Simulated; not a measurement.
**Element substitutions in BeTe**

Start from BeTe in the zinc blende structure (space group F-43m, No. 216; a = 5.6044 Å).

Each row replaces one element on all its sites; cell and atoms are relaxed.

Levels (PAW): PBEsol (420 eV, spin-orbit coupling left out); r2SCAN (500 eV, spin-orbit coupling left out).

Pressures by level, all at the geometries relaxed with PBEsol:

| case | PBEsol | r2SCAN |
|---|---|---|
| base | 0.0 GPa | 1.8 GPa |
| Te → Ru | 0.0 GPa | 1.8 GPa |
| Te → B | 0.0 GPa | 2.3 GPa |
| Te → Sb | 0.0 GPa | 1.6 GPa |

Single points use the geometry relaxed with PBEsol. Their cutoffs differ, which shifts pressures a little. Whether these cells are dynamically stable was not tested. As relaxed here, BeRu, BeB and BeSb are hypothetical phases, not in the database extracts checked. All final runs are without spin polarisation. An odd electron count without spin: BeB and BeSb. BeRu has a high density of states at the Fermi level and may be magnetic at this level.
